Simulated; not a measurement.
Take HfO$_{2}$ (space group P4_2/nmc, No. 137; a = 3.568 Å, c = 5.167 Å) as the base.

Levels (PAW, earlier PAW set): PBEsol (420 eV, scalar-relativistic without spin-orbit coupling); HSE06 (420 eV, scalar-relativistic without spin-orbit coupling).

Its gap is 4.57 eV with PBEsol and 6.34 eV with HSE06.

Now apply this change: a hydrostatic pressure of 15 GPa.

With PBEsol the gap becomes 4.42 eV.

### Question
If the HSE06 correction stayed the same, what would the HSE06 gap be, and what does the HSE06 run give?

### Answer
A rigid correction of +1.77 eV gives 6.19 eV. The HSE06 run gives 6.22 eV, so the two effects roughly add.

Single points use the geometry relaxed with PBEsol. The hybrid gap comes from the SCF mesh plus the semilocal run's edge points and a few special points and is an upper bound. Spin-orbit coupling, missing from the scalar runs, can matter with Hf. Load acts through the strain it causes; cell and atoms are relaxed under it. No phonon test of stability was made. Competing high-pressure phases were not computed. This is not the structure that HfO2 has at room temperature and ambient pressure.
